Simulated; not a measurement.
Model: beta-cristobalite SiO2(100) with geminal silanols, 2x2 cell, lowest Si atoms H-capped and held; cell 10.3 x 10.3 Å; in-plane lattice constant set by hand; about 5 Å thick over its heavy atoms, 20 atoms held. The numbers are results of PBE-D3(BJ) (plane waves to 420 eV, PAW), not measurements. Sampling: 1x1x1 k points. The slab states were run without spin polarisation. Results hold for this slab, coverage and mesh. Energies are static: no zero-point or thermal part. Relaxed states are local minima reached from one prepared geometry each.

End state of this step: Si2Cl6 exchanges a ligand with a surface O-H group and HCl forms. Atoms near the product:

```
atom     x (Å)  y (Å)   z (Å)
------  ------  -----  ------
Si(1)    0.264  5.426   5.725
O(13)    0.601  1.568   4.770
O(14)   -0.301  4.169   4.851
O(36)    1.242  0.073   6.838
H(37)    1.266  0.760   7.540
O(40)    1.666  4.881   6.409
H(41)    2.460  5.439   6.479
O(42)   -0.779  5.814   6.905
O(44)    3.915  0.725   6.682
H(45)    3.008  0.364   6.545
O(50)    4.371  5.808   6.910
H(51)    1.613  3.702   7.620
Si(a0)   4.552  6.166   8.508
Si(a1)   5.721  4.484   9.677
Cl(a2)   5.640  2.758   8.567
Cl(a3)   7.675  5.020   9.922
Cl(a4)   4.846  4.173  11.495
Cl(a5)   1.566  2.821   8.627
Cl(a6)   5.640  7.912   8.754
Cl(a7)   2.689  6.473   9.266
```

Q: What energy does it take to move HCl into the gas, one a cell, with the surface relaxed behind it, and what is its closest contact before it leaves?

A: 0.51 eV. The closest contact is the hydrogen bond H(51)...O(40), 1.69 Å. The surface group O(36)-H(37) also points its hydrogen at Cl(a5), from further away.

The cristobalite slab is an idealised model of a hydroxylated silica surface, not a relaxed bulk phase.
